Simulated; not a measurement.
System: pyrite PtAs2. Method: r²SCAN (PAW).

Run with plane-wave cutoff 560 eV, 6×6×6 k mesh, Fermi–Dirac smearing 0.01 eV, scalar-relativistic PAW data made under PBE.

Cell (relaxed at this level):

```
CELL_PARAMETERS angstrom
      6.00947     0.00000     0.00000
      0.00000     6.00947     0.00000
      0.00000     0.00000     6.00947
ATOMIC_POSITIONS crystal
  As 0.61599 0.88401 0.11599
  As 0.11599 0.61599 0.88401
  As 0.61599 0.61599 0.61599
  As 0.38401 0.38401 0.38401
  As 0.88401 0.11599 0.61599
  As 0.88401 0.38401 0.11599
  As 0.11599 0.88401 0.38401
  As 0.38401 0.11599 0.88401
  Pt 0.00000 0.50000 0.50000
  Pt 0.50000 0.00000 0.50000
  Pt 0.00000 0.00000 0.00000
  Pt 0.50000 0.50000 0.00000
```

**Question.** What does this level give for the smallest direct gap on the k points sampled, direct gap at Γ, bulk modulus, pressure derivative B′ of the bulk modulus and band gap?

**Answer.** 
- smallest direct gap on the k points sampled: 1.12 eV
- direct gap at Γ: 1.78 eV
- bulk modulus: 152 GPa
- pressure derivative B′ of the bulk modulus: 5.1
- band gap: 0.36 eV

Note: the bulk modulus comes from volumes at which shape and atoms were relaxed.

Spin–orbit coupling is not included; with these elements it can move the gap by several tenths of an eV or more.

It cost roughly 26 core-minutes of CPU time.
